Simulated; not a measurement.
Worked example: self-consistent single point of GeTe (R3m, 2 atoms in the cell) in the unnamed code

Computed with PBE, PAW files (plane waves; the unnamed code).

This input was run:

Unnamed-code input:
```yaml
# GeTe
crystal:
  lattice:
    - [2.054281, 1.186039, 3.608390]
    - [-2.054281, 1.186039, 3.608390]
    - [0.000000, -2.372080, 3.608390]
  atoms:
    - { symbol: Ge, position: [0.992230, 0.992230, 0.992230] }
    - { symbol: Te, position: [0.528777, 0.528777, 0.528777] }
kpoints:
  mp_grid: { grid: [10, 10, 10] }
hamiltonian:
  xc: pbe
  pseudopotentials: { paw: { folder: ./paw }, kind: paw }
scf:
  occupations: { method: fixed }
output:
  forces: true
  eigenvalues: true
  stress: true
```

Log, with long lists cut:

```
WARN basis.ecutwfc = 420 eV, the default
Pseudopotentials: kind: paw
Pseudopotential: Ge, paw, valence charge 14
Pseudopotential: Te, paw, valence charge 16
Crystal: 2 atoms, lattice volume = 52.750 Å³
Basis set: ecut = 420 eV, 1015 PW (Γ), exchange–correlation on 60×60×60 points (8 copies of the dense FFT grid, shifted against one another)
Bands: 19, of which v1, the nominal top of the filled ones, is band 15 counted from 1 (14 counted from 0)
Symmetry: 6 space group operations
Space group: R3m (ITA 160), of the structure as read, at distance tolerance 3.8e-5 Å
k-points: 116 of 1000 (time reversal used)
Initial density: superposition of atomic densities (chi_scale 0.1, normalization cell, long waves kept (reshape's long-wave potential 0.00 eV rms))
Initial wavefunctions: pseudopotential atomic-orbital guess
Eigensolver: davidson
Functional: x = pbe(κ = 0.804, μ = 0.2195149727645171), c = pbe(β = 0.06672455060314922)
SCF iter   1: F=—  HF=-11275.169703 eV  |F-HF|=—  |Δ(HF+E_count)|=         —  Δρ=1.65e-2  dr2=1.13e-1  ethr=3.10e-3  ⟨swp⟩=4.8  Hψ=9520  notcnv=0  defer=211
all-band conjugate gradients solve this SCF's bands
preconditioner: auto → none
SCF iter   2: F=—  HF=-11275.167072 eV  |F-HF|=—  |Δ(HF+E_count)|=   2.63e-3  Δρ=7.85e-3  dr2=2.35e-2  ethr=3.76e-4  ⟨swp⟩=2.3  Hψ=3407  notcnv=0  defer=226
SCF iter   3: F=—  HF=-11275.171593 eV  |F-HF|=—  |Δ(HF+E_count)|=   4.52e-3  Δρ=2.88e-3  dr2=6.21e-3  ethr=7.83e-5  ⟨swp⟩=2.6  Hψ=3692  notcnv=0  defer=222
SCF iter   4: F=—  HF=-11275.169953 eV  |F-HF|=—  |Δ(HF+E_count)|=   1.64e-3  Δρ=4.51e-4  dr2=6.19e-5  ethr=2.07e-5  ⟨swp⟩=3.0  Hψ=3810  notcnv=0  defer=229
SCF iter   5: F=—  HF=-11275.169966 eV  |F-HF|=—  |Δ(HF+E_count)|=   1.35e-5  Δρ=1.69e-4  dr2=5.53e-6  ethr=2.06e-7  ⟨swp⟩=3.0  Hψ=3944  notcnv=0  defer=225
SCF iter   6: F=—  HF=-11275.169968 eV  |F-HF|=—  |Δ(HF+E_count)|=   1.77e-6  Δρ=3.02e-5  dr2=4.70e-7  ethr=1.84e-8  ⟨swp⟩=2.0  Hψ=3944  notcnv=0  defer=225
SCF iter   7: F=-11275.169968 eV  HF=-11275.169968 eV  |F-HF|=1.75e-8  |Δ(HF+E_count)|=   3.09e-7  Δρ=7.69e-6  dr2=2.12e-8  ethr=3.33e-10  ⟨swp⟩=9.3  Hψ=14041  notcnv=0
SCF 1 converged in 7 iterations: F = -11275.169968 eV  dr2 = 2.12e-8
SCF converged after 7 iterations
Free energy (F): -11275.169968 eV
Harris-Foulkes:  -11275.169968 eV  (|F-HF|=1.75e-8)
Internal energy: -11275.169968 eV  (E = F + TS)
E sigma→0 (E₀):  -11275.169968 eV
Fermi energy:    9.697225 eV
--- Per-component energies (eV) ---
  E_band       = -384.065437
  E_kinetic    = 264.459734
  E_local      = -3657.559122  (includes V_loc(G=0)·N_el)
  E_nonlocal   = 278.698862
  E_hartree    = 1787.365723
  E_xc         = -194.949173
  E_vxc        = -167.808866  (∫ρ·V_xc dr)
  E_paw        = -6678.491674  (= ΣΔE_a)
  E_vpaw       = -676.591534  (= ΣTr[D̂ρ^β])
  E_aug_tail   = 0.000104  (compensation charges beyond the density's cutoff)
  E_ewald      = -3074.694421
  E_smearing   = -0.000000  (= −TS)
  E_closure    = -0.000000  (closes the sum)
  Σ components = -11275.169968   (vs F -11275.169968, Δ=0.00e0)
--- Forces (eV/Å), atoms counted from 1 ---
  atom   1  Ge     0.00000000    -0.00000004     0.45263788
  atom   2  Te     0.00000000     0.00000004    -0.45264348
  max |Σ_I F_I| component: 5.60e-6 eV/Å
--- Stress (GPa, compression-positive) ---
        4.621438       0.000000      -0.000000
        0.000000       4.621438       0.000000
       -0.000000       0.000000       3.533231
  P = ⅓ Tr σ = 4.2587 GPa (42.587 kbar)
  The stress holds the Pulay correction. Without it, at fixed plane waves, as pw.x and ABINIT print it: P = 4.2308 GPa
--- Band table (eV; the first three rows and the last of 116) ---
  k-point 0: bands = ["-27.3966", "-27.3966", "-27.3791", "-27.3791", "-27.3723", "-15.0923", "-15.0923", "-15.0790", "-15.0790", "-15.0740", "-3.8010", "4.9895", "7.7201", "7.9128", "7.9128", "12.1629", "12.9654", "12.9654", "15.6644"]
  k-point 1: bands = ["-27.3966", "-27.3964", "-27.3791", "-27.3791", "-27.3721", "-15.0926", "-15.0921", "-15.0791", "-15.0791", "-15.0737", "-3.6922", "4.4801", "7.6435", "7.8680", "8.2142", "12.1038", "12.7224", "12.7340", "15.1553"]
  k-point 2: bands = ["-27.3966", "-27.3956", "-27.3792", "-27.3791", "-27.3717", "-15.0934", "-15.0915", "-15.0794", "-15.0794", "-15.0730", "-3.3725", "3.3684", "7.5844", "7.7636", "8.6575", "11.6189", "12.1418", "12.1661", "15.0949"]
  k-point 115: bands = ["-27.3968", "-27.3968", "-27.3779", "-27.3779", "-27.3716", "-15.0942", "-15.0942", "-15.0776", "-15.0776", "-15.0733", "-2.5104", "0.9378", "8.1499", "8.1499", "9.3898", "10.5703", "10.5703", "11.3154", "17.5090"]
```

The run converged in 7 iterations.

The starting cell comes from a database of computed structures (which also holds hypothetical and non-ambient phases and stackings), without a prior relaxation at this level. Its lattice was rescaled by a random factor within 2.5 % of one. Spin-orbit coupling is off. With a pressure of about 4 GPa the cell is away from its equilibrium volume at this level. The unnamed code's pressure includes its estimate of the finite-basis (Pulay) stress.
